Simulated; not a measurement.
KNbO3 (R3m), PBEsol with spin-orbit coupling, rigid bands. Band gap 2.15 eV, N_c = 4.15e19 cm⁻³ and N_v = 3.10e20 cm⁻³ at 300 K, conductivity masses along z (a = (2.83, 1.63, 2.32) Å; b = (-2.83, 1.63, 2.32) Å; c = (0.00, -3.27, 2.32) Å) of 0.816 mₑ (electrons) and 1.99 mₑ (holes). Take k_BT = 0.02585 eV.

### Question
What thermal injection velocity √(2k_BT/πm) limits a ballistic channel along the direction named?

### Answer
5.96e6 cm/s for electrons and 3.81e6 cm/s for holes, a ratio of √(m_h/m_e) = 1.56, for dilute carriers.

### Question
A film of it is 5 nm thick, with its normal along the direction named. Estimate the confinement energies in an infinite well.

### Answer
ħ²π²/(2m t²) = 0.376 eV·nm²/(m/mₑ × t²) gives 18.4 meV for electrons and 7.56 meV for holes, so the gap would widen to about 2.18 eV. Finite barriers and nonparabolic bands lower this, and with several valleys or bands the heaviest mass along the normal sets the lowest level, not this average.

### Question
What built-in voltage has an abrupt junction with N_A = 1e16 and N_D = 1e17 cm⁻³, all dopants ionised?

### Answer
V_bi = E_g/e − (k_BT/e) ln(N_c N_v/(N_A N_D)) = 2.15 − 0.02585 × 16.37 = 1.73 V, for the computed gap.

Rigid bands with the computed gap; masses take one relaxation time for all states.

Computed structure with no diffraction record at hand here (it may be known, metastable or hypothetical): KNbO3 (R3m).
